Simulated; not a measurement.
The program is run on MnS (Fm-3m, 2 atoms in the cell), and the run fails. The aim is a self-consistent single point with DFT, PBE, plane waves, PAW files.

Cell that was meant: a = 3.5909 Å, b = 3.5909 Å, c = 3.5909 Å, α = 60.00°, β = 60.00°, γ = 60.00°.

Part of the input:

Input:
```yaml
magnetization:
  spin_polarized: true
scf:
  self_checks: low
output:
  forces: true
  eigenvalues: true
```

Log, with long lists cut:

```
Error: YAML parse error: `scf.occupations.method` is required: fixed only where the cell keeps a band gap throughout the run, explicit beside scf.occupations.values (under evaluate: without them), else a smearing such as fermi_dirac (scf.occupations.width is optional; its entry in the input reference gives the default)
```

### Question
From the messages shown, name the fault and mend the input.

### Answer
The fault is no occupation method given. This program has no default for the filling of the bands. To fix it, state the occupation method. The program stopped before any SCF iteration.

An input that runs soundly differs in these lines (not the only fix; some lines may just follow from the change or write a value another way):
```diff
+  occupations:
+    method: fermi_dirac
+    width: 0.0073 Ry
```

With that input, the run converged in 9 iterations: free energy E − TS (on the zero of these files) -4801.8725 eV; Fermi level (on the code's own zero) 11.50 eV; pressure 0.92 GPa; size of the cell's spin moment 4.48 μB (DFT, PBE, plane waves, PAW files).

On the sound input: the starting cell was generated: these elements placed on a structure prototype, without a prior relaxation; it need not be a known phase or ordering of this composition. With one magnetic atom in the cell only a parallel order is possible. The program's pressure includes its estimate of the finite-basis (Pulay) stress.
